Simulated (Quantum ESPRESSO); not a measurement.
## A self-consistent single point of SiC (P6_3mc, 4 atoms in the cell) with Quantum ESPRESSO

Method: PBE, GBRV 1.5 ultrasoft (PBE) pseudopotentials (plane waves; Quantum ESPRESSO).

The input file:

```fortran
&control
 calculation = 'scf',
 prefix = 'sic',
 outdir = './tmp',
 pseudo_dir = './',
 tprnfor = .true.,
 tstress = .true.,
/
&system
 ibrav = 4,
 celldm(1) = 5.8080924263,
 celldm(3) = 1.641527033404,
 nat = 4,
 ntyp = 2,
 ecutwfc = 40,
 ecutrho = 200,
 occupations = 'smearing',
 smearing = 'fermi-dirac',
 degauss = 0.00147,
/
&electrons
 conv_thr = 1.0e-11,
/
ATOMIC_SPECIES
Si    28.0850  si_pbe_v1.uspp.F.UPF
C     12.0110  c_pbe_v1.2.uspp.F.UPF
ATOMIC_POSITIONS crystal
Si    0.3333333333    0.6666666667    0.4996000000
Si    0.6666666667    0.3333333333    0.9996000000
C     0.3333333333    0.6666666667    0.8754000000
C     0.6666666667    0.3333333333    0.3754000000
K_POINTS automatic
6 6 4  0 0 0
```

The program printed (abridged):

```
     G-vector sticks info
     --------------------
     sticks:   dense  smooth     PW     G-vecs:    dense   smooth      PW
     Sum         463     367    121                13261     9525    1737

     bravais-lattice index     =            4
     lattice parameter (alat)  =       5.8081  a.u.
     unit-cell volume          =     278.5346 (a.u.)^3
     number of atoms/cell      =            4
     number of atomic types    =            2
     number of electrons       =        16.00
     number of Kohn-Sham states=           12
     kinetic-energy cutoff     =      40.0000  Ry
     charge density cutoff     =     200.0000  Ry
     scf convergence threshold =      1.0E-11
     mixing beta               =       0.7000
     number of iterations used =            8  plain     mixing
     Exchange-correlation= SLA  PW   PBE  PBE
                           (   1   4   3   4   0   0   0)

     crystal axes: (cart. coord. in units of alat)
               a(1) = (   1.000000   0.000000   0.000000 )
               a(2) = (  -0.500000   0.866025   0.000000 )
               a(3) = (   0.000000   0.000000   1.641527 )

     reciprocal axes: (cart. coord. in units 2 pi/alat)
               b(1) = (  1.000000  0.577350 -0.000000 )
               b(2) = (  0.000000  1.154701  0.000000 )
               b(3) = (  0.000000 -0.000000  0.609189 )

     ./si_pbe_v1.uspp.F.UPF
     Pseudo is Ultrasoft + core correction, Zval =  4.0
     Using radial grid of  899 points,  6 beta functions with:
     Q(r) pseudized with  8 coefficients,  rinner =    0.900   0.900   0.900
                                                       0.900   0.900

     ./c_pbe_v1.2.uspp.F.UPF
     Pseudo is Ultrasoft + core correction, Zval =  4.0
     Using radial grid of  721 points,  4 beta functions with:
     Q(r) pseudized with  8 coefficients,  rinner =    1.100   1.100   1.100

     atomic species   valence    mass     pseudopotential
     Si                4.00    28.08500     Si( 1.00)
     C                 4.00    12.01100     C ( 1.00)

     12 Sym. Ops. (no inversion) found ( 6 have fractional translation)

   Cartesian axes

     site n.     atom                  positions (alat units)
         1        Si     tau(   1) = (  -0.0000000   0.5773503   0.8201069  )
         2        Si     tau(   2) = (   0.5000000   0.2886751   1.6408704  )
         3        C      tau(   3) = (  -0.0000000   0.5773503   1.4369928  )
         4        C      tau(   4) = (   0.5000000   0.2886751   0.6162292  )

     number of k points=    21  Fermi-Dirac smearing, width (Ry)=  0.0015
                       cart. coord. in units 2pi/alat
        k(    1) = (   0.0000000   0.0000000   0.0000000), wk =   0.0138889
        k(    2) = (   0.0000000   0.0000000   0.1522972), wk =   0.0277778
        k(    3) = (   0.0000000   0.0000000  -0.3045944), wk =   0.0138889
   [... 18 lines left out ...]

     Dense  grid:    13261 G-vectors     FFT dimensions: (  27,  27,  48)

     Smooth grid:     9525 G-vectors     FFT dimensions: (  24,  24,  40)

     Initial potential from superposition of free atoms

     starting charge      15.9986, renormalised to      16.0000

     Self-consistent Calculation

     iteration #  1     ecut=    40.00 Ry     beta= 0.70
     Davidson diagonalization with overlap
     ethr =  1.00E-02,  avg # of iterations =  2.8

     total energy              =     -41.92682935 Ry
     estimated scf accuracy    <       0.87121881 Ry

     iteration #  2     ecut=    40.00 Ry     beta= 0.70
     Davidson diagonalization with overlap
     ethr =  5.45E-03,  avg # of iterations =  2.0

     total energy              =     -42.18907346 Ry
     estimated scf accuracy    <       0.28649460 Ry

     iteration #  3     ecut=    40.00 Ry     beta= 0.70
     Davidson diagonalization with overlap
     ethr =  1.79E-03,  avg # of iterations =  1.9

     total energy              =     -42.23025025 Ry
     estimated scf accuracy    <       0.00402642 Ry

   [... 5 blocks of this kind left out ...]

     iteration #  9     ecut=    40.00 Ry     beta= 0.70
     Davidson diagonalization with overlap
     ethr =  2.99E-11,  avg # of iterations =  3.0

     total energy              =     -42.23226697 Ry
     estimated scf accuracy    <          1.1E-09 Ry

     iteration # 10     ecut=    40.00 Ry     beta= 0.70
     Davidson diagonalization with overlap
     ethr =  6.98E-12,  avg # of iterations =  2.0

     End of self-consistent calculation

          k = 0.0000 0.0000 0.0000 (  1177 PWs)   bands (ev):

    -5.9379  -2.3627   0.9306   8.3243   8.3243   9.5294   9.6426   9.6426
    14.4735  15.8791  16.3230  16.3230

          k = 0.0000 0.0000 0.1523 (  1177 PWs)   bands (ev):

    -5.6331  -3.3841   2.4451   8.0289   8.4923   8.4923   9.4208   9.4208
    14.7548  16.4437  16.4437  16.6906

   [... 19 blocks of this kind left out ...]

     the Fermi energy is    10.9416 ev

!    total energy              =     -42.23226697 Ry
     estimated scf accuracy    <          1.6E-13 Ry
     smearing contrib. (-TS)   =       0.00000000 Ry
     internal energy E=F+TS    =     -42.23226697 Ry

     The total energy is F=E-TS. E is the sum of the following terms:
     one-electron contribution =      11.12573053 Ry
     hartree contribution      =       4.73610812 Ry
     xc contribution           =     -16.25530001 Ry
     ewald contribution        =     -41.83880562 Ry

     convergence has been achieved in  10 iterations

     Forces acting on atoms (cartesian axes, Ry/au):

     atom    1 type  1   force =     0.00000000    0.00000000   -0.00019099
     atom    2 type  1   force =    -0.00000000   -0.00000000   -0.00019099
     atom    3 type  2   force =    -0.00000000   -0.00000000    0.00019099
     atom    4 type  2   force =     0.00000000    0.00000000    0.00019099

     Total force =     0.000382     Total SCF correction =     0.000000

          total   stress  (Ry/bohr**3)                   (kbar)     P=       36.27
   0.00025489  -0.00000000   0.00000000           37.50       -0.00        0.00
  -0.00000000   0.00025489   0.00000000           -0.00       37.50        0.00
   0.00000000   0.00000000   0.00022993            0.00        0.00       33.82

   JOB DONE.
```

The run converged in 10 iterations.

The starting cell comes from a database of computed structures (which also holds hypothetical and non-ambient phases and stackings), without a prior relaxation at this level. With a pressure of about 4 GPa the cell is away from its equilibrium volume at this level.
